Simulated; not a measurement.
# A computed series for SnO2: response to strain

The parent structure is SnO2 in the rutile structure (space group P4_2/mnm, No. 136; a = 4.828 Å, c = 3.238 Å). Axes: x, y, z lie along a, b, c of the conventional cell.

Strains are applied to the cell and any free atomic positions relax; under biaxial strain the out-of-plane vector relaxes too.

Method: plane-wave PAW DFT at the PBE level (unnamed code 420 eV), no spin-orbit coupling.

Candidates:
(a) biaxial strain +3.00 %, plane normal [001], relaxed out of plane
(b) biaxial strain +1.20 %, plane normal [001], relaxed out of plane
(c) biaxial strain +2.40 %, plane normal [001], relaxed out of plane
(d) biaxial strain +0.60 %, plane normal [001], relaxed out of plane

Order them by out-of-plane strain, lowest first.

(a) biaxial strain +3.00 %, plane normal [001], relaxed out of plane (-1.79 %), (c) biaxial strain +2.40 %, plane normal [001], relaxed out of plane (-1.47 %), (b) biaxial strain +1.20 %, plane normal [001], relaxed out of plane (-0.77 %), (d) biaxial strain +0.60 %, plane normal [001], relaxed out of plane (-0.40 %)

Stability against distortions was not tested.
